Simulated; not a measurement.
# rock-salt MgO (0 0 1) on zinc-blende InP (0 0 1) (film strained to the substrate, faces as cut)

A periodic stack without vacuum, rock-salt MgO (0 0 1) on zinc-blende InP (0 0 1) (film strained to the substrate, faces as cut): substrate slab In5P6, film Mg12O12, surface cells [[1, 0], [1, 1]] and [[0, -1], [2, 1]], film strained by -0.9 and -0.9 %, faces P/P and MgO/MgO as cut (like faces can put a slab off its formula).

The start was prepared with a machine-learned potential, and the result is one local minimum, with the in-plane cell held and forces under 0.04 eV/Å; the film can end far from its bulk form.

The numbers are results of PBE (plane waves to 420 eV, PAW), not measurements. Spin–orbit coupling is left out; PBE gaps are too small against experiment. Its k-point mesh 6×6×1, Fermi–Dirac width 0.05 eV.

- interface area = 17.8 Å²
- period = 29.85 Å
- gaps between the outermost planes at the two interfaces = 2.29 and 2.28 Å
- Mg–P contacts across the interfaces within 1.22 times the sum of covalent radii = 2, mean 2.70 Å
- spin-polarised check at this geometry = keeps a moment, energy -0.05 eV

```
CELL_PARAMETERS angstrom
      4.21431     0.00005    -0.01974
      0.00005     4.21431     0.02123
      0.20805     1.90984    29.86232
ATOMIC_POSITIONS crystal
  In 0.12689 0.08042 0.18460
  In 0.65652 0.63022 0.08416
  In 0.12635 0.97982 0.38462
  In 0.62772 0.53127 0.28461
  In 0.62542 0.45811 0.48509
  P  0.14478 0.60498 0.13450
  P  0.46072 0.15034 0.04290
  P  0.12690 0.50469 0.33457
  P  0.62647 0.05571 0.23460
  P  0.12473 0.24332 0.52641
  P  0.62562 0.97185 0.43467
  Mg 0.12224 0.32849 0.67808
  Mg 0.62231 0.82901 0.67661
  Mg 0.62364 0.36376 0.60558
  Mg 0.12351 0.86449 0.60314
  Mg 0.11987 0.25866 0.82087
  Mg 0.61977 0.75872 0.82066
  Mg 0.62104 0.29367 0.74903
  Mg 0.12103 0.79379 0.74899
  Mg 0.11680 0.18748 0.96666
  Mg 0.61743 0.68882 0.96422
  Mg 0.61874 0.22406 0.89168
  Mg 0.11851 0.72340 0.89317
  O  0.62225 0.32861 0.67720
  O  0.12229 0.82922 0.67717
  O  0.12367 0.37142 0.60413
  O  0.62340 0.86306 0.60647
  O  0.61987 0.25864 0.82078
  O  0.11974 0.75869 0.82080
  O  0.12102 0.29373 0.74910
  O  0.62102 0.79363 0.74907
  O  0.62438 0.18804 0.96582
  O  0.11719 0.68906 0.96335
  O  0.11900 0.22361 0.89273
  O  0.61840 0.72356 0.89268
```
